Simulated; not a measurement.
Consider MoS2 in the 2H-MoS2 type structure (space group P6_3/mmc, No. 194; a = 3.1090 Å, c = 11.7086 Å; layered, stacked along the Cartesian z axis).

Now apply this change: full substitution S → Se; the structure is relaxed again.

Levels (PAW, earlier PAW set): PBEsol-D3(BJ) (420 eV, no spin-orbit coupling); r2SCAN (500 eV, without spin-orbit coupling).

The geometry is relaxed with PBEsol-D3(BJ).

| Property | Value |
|---|---|
| PBEsol-D3(BJ) band gap | 0.54 eV |
| PBEsol-D3(BJ) gap character | indirect, Γ → K–Γ (47 % along) |
| PBEsol-D3(BJ) smallest direct gap | 1.54 eV |

**Question.** How does going to r2SCAN change the band gap, gap character and smallest direct gap?

**Answer.** The band gap rises by 0.15 eV (0.54 eV → 0.69 eV); the gap character is still indirect, Γ → K–Γ (47 % along); the smallest direct gap rises by 0.13 eV, from 1.54 eV to 1.67 eV.

Single points use the geometry relaxed with PBEsol-D3(BJ). Whether these cells are dynamically stable was not tested.
